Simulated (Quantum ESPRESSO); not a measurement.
# Quick settings and what they miss: WSeS (P1, 6 atoms in the cell)

Self-consistent single point. The cell holds one WS₂ layer and one WSe₂ layer with vacuum along the third axis, so it is neither a bulk crystal nor a Janus sheet. Pressures are averages over the whole cell, vacuum included.

```
CELL_PARAMETERS angstrom
      3.24783     0.00000     0.00000
     -1.62391     2.81270     0.00000
      0.00000     0.00000    22.77338
ATOMIC_POSITIONS crystal
  W  0.97776 0.03330 0.14901
  W  0.33599 0.63697 0.44845
  Se 0.00062 0.96907 0.53112
  Se 0.98108 0.95799 0.37884
  S  0.33131 0.69577 0.08363
  S  0.37324 0.70691 0.21455
```

Computed with PBEsol, GBRV 1.5 ultrasoft (PBESOL) pseudopotentials (plane waves; Quantum ESPRESSO).

Base settings: ecutwfc = 40 Ry; ecutrho = 320 Ry; occupations = smearing; smearing = gaussian; degauss = 0.00147 Ry; potentials = {W: w_pbesol_v1.2.uspp.F.UPF, Se: se_pbesol_v1.uspp.F.UPF, S: s_pbesol_v1.4.uspp.F.UPF}; K_POINTS = automatic 7 7 1 0 0 0; conv_thr = 1e-10 Ry; mixing_beta = 0.7.

Tight run (finer mesh or higher cutoff; not a proven limit): ecutwfc: 40 Ry → 56 Ry; ecutrho: 320 Ry → 448 Ry; conv_thr: 1e-10 Ry → 7.3e-11 Ry; K_POINTS: automatic 7 7 1 0 0 0 → automatic 10 10 2 0 0 0. It gave top of the valence band (on the code's own zero) 3.77 eV; gap on the k-point mesh 0.86 eV; pressure -0.38 GPa; largest force (vector length) 4.054 eV/Å.

Quick runs, as changes from the base:
- A: the base itself
- B: ecutwfc: 40 Ry → 20 Ry; ecutrho: 320 Ry → 160 Ry; pseudopotentials: {W: w_pbesol_v1.2.uspp.F.UPF, Se: se_pbesol_v1.uspp.F.UPF, S: s_pbesol_v1.4.uspp.F.UPF} → {W: w_lda_v1.2.uspp.F.UPF, Se: se_lda_v1.uspp.F.UPF, S: s_lda_v1.4.uspp.F.UPF}; K_POINTS: automatic 7 7 1 0 0 0 → automatic 2 2 2 0 0 0 [LDA (PZ)]
- C: ecutwfc: 40 Ry → 20 Ry; ecutrho: 320 Ry → 160 Ry; K_POINTS: automatic 7 7 1 0 0 0 → automatic 4 4 4 1 1 1

Dashes: energy of B, another energy zero.

Gaps are read on each run's own mesh, which may miss the band edges.

† marks runs with another functional, U, potentials or spin treatment: their distance from the tight run is not a convergence error alone.

The count of work is k-points × plane waves × bands × iterations; it is no time. Core times come from one kind of shared machine and are given to one figure; runs under 30 s give none.

The starting cell comes from a database of computed structures (which also holds hypothetical and non-ambient phases and stackings), without a prior relaxation at this level. Its atoms were displaced at random from the sites of space group no. 156. Spin-orbit coupling is off. In the base run, forces exceed 1 eV/Å.

| run | energy less tight (meV/atom) | pressure less tight (GPa) | largest miss in a force vector (eV/Å) | gap on the mesh less tight (eV) | count of work / tight | core time / tight (rough) |
|---|---|---|---|---|---|---|
| A | 25.6 | -0.56 | 0.011 | 0.188 | 0.14 | 0.2 |
| B† | – | -14.13 | 1.221 | 0.354 | 0.016 | 0.04 |
| C | 558.0 | -14.21 | 0.121 | 0.245 | 0.18 | 0.2 |

Among the runs at the tight run's level, the energy misses run from 25.6 to 558.0 meV/atom.

Left out of this page: 2 runs of the series outside the window shown, repeating another row's setting, or not comparable; 1 run of the series failed or unconverged.
